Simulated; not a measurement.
Input:

```xyz
2
Lattice="0.0000 2.0906 2.0906 2.0906 0.0000 2.0906 2.0906 2.0906 0.0000" Properties=species:S:1:pos:R:3 pbc="T T T"
Ti     0.0000     0.0000     0.0000
N      2.0906     2.0906     2.0906
```

Method: PBEsol, DFPT electron-phonon coupling, linearised Boltzmann equation (plane waves, PAW, scalar-relativistic). Condition of this run: hydrostatic pressure 5 GPa (the target of the relaxation). Geometry: relaxed with this functional, without spin-orbit coupling, then loaded as said.

Task: Predict λ, the logarithmic mean phonon energy and the superconducting Tc for μ* = 0.10 referred to 45 meV.

Result: λ = 0.64, ħω_log = 37 meV, Tc 11.8 K from the anisotropic Eliashberg equations. μ* is a chosen number, and Tc is 14.4 K at 0.08 and 5.8 K at 0.16.

A metal at this level (no band gap). The phonons are harmonic. Spin-orbit coupling is left out. For metals of groups 4 to 10, Tc at these values of μ* can lie well above the measured one. Halving the electron mesh (36x36x36) moves the coupling by up to 2 %, Tc by up to 5 %. Smearing 0.20 eV; phonons on a 6x6x6 q mesh, which this run doesn't test.
